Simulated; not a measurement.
The reference is Pt in the fcc (Cu type) structure (space group Fm-3m, No. 225; relaxed with 0.1 eV smearing).

```
CELL_PARAMETERS angstrom
      0.00000     1.97088     1.97088
      1.97088     0.00000     1.97088
      1.97088     1.97088     0.00000
ATOMIC_POSITIONS crystal
  Pt 0.00000 0.00000 0.00000
```

Cartesian axes are those of the cell as printed.

Computed with Kohn–Sham DFT with the r2SCAN functional, run with PAW and 500 eV plane waves, no spin-orbit coupling.

Base values:

The shortest interatomic distance comes out as 2.787 Å.

The change: strain tensor (xx, yy, zz, yz, xz, xy) = (+0.77, +0.75, +1.38, −0.72, +1.71, +0.08) %; the atoms relax in the strained cell.

Problem. Predict the new stress.

Solution. The stress (xx, yy, zz, yz, xz, xy; compression positive) comes out as (-6.5, -7.2, -6.8, 0.8, -1.9, -0.1) GPa.

Problem. What happens to the shortest interatomic distance?

Solution. The shortest interatomic distance decreases by 0.0175 Å to 2.770 Å.

Whether these cells are dynamically stable was not tested. The final runs are not spin-polarised. Pt lies near a magnetic instability that expansion can trigger; it was not tested.
